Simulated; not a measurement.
**BaF2: pressure series**

Start from BaF$_{2}$ (space group Pnma, No. 62; a = 6.6430 Å, b = 4.0134 Å, c = 7.8573 Å; a cell from a computed database). This is the cotunnite-type high-pressure form; at ambient pressure BaF$_{2}$ has the cubic fluorite structure.

Cell and atoms are relaxed at each pressure.

The values are results of PBEsol (PAW; 420 eV plane waves; no SOC), not measurements.

| case | volume per atom | band gap | width of the top valence band |
|---|---|---|---|
| base | 17.46 Å³ | 7.06 eV | 0.24 eV |
| pressure −2 GPa | 18.18 Å³ | 6.90 eV | 0.23 eV |
| pressure −1 GPa | 17.79 Å³ | 7.02 eV | 0.24 eV |
| pressure 0.3 GPa | (withheld) | 7.06 eV | 0.24 eV |
| pressure 0.7 GPa | 17.25 Å³ | 7.06 eV | 0.24 eV |
| pressure 1.5 GPa | 17.04 Å³ | 7.07 eV | 0.24 eV |
| pressure 3 GPa | 16.68 Å³ | 7.09 eV | 0.24 eV |
| pressure 5 GPa | 16.26 Å³ | 7.11 eV | 0.24 eV |
| pressure 7.5 GPa | 15.80 Å³ | 7.15 eV | 0.24 eV |
| pressure 10 GPa | 15.39 Å³ | 7.20 eV | 0.22 eV |

### Question
Fill in the withheld entries from the trend.

### Answer

- pressure 0.3 GPa, volume per atom: 17.37 Å³

Load acts through the strain it causes; cell and atoms are relaxed under it. Stability against distortions was not tested. No other phases were tried under pressure.
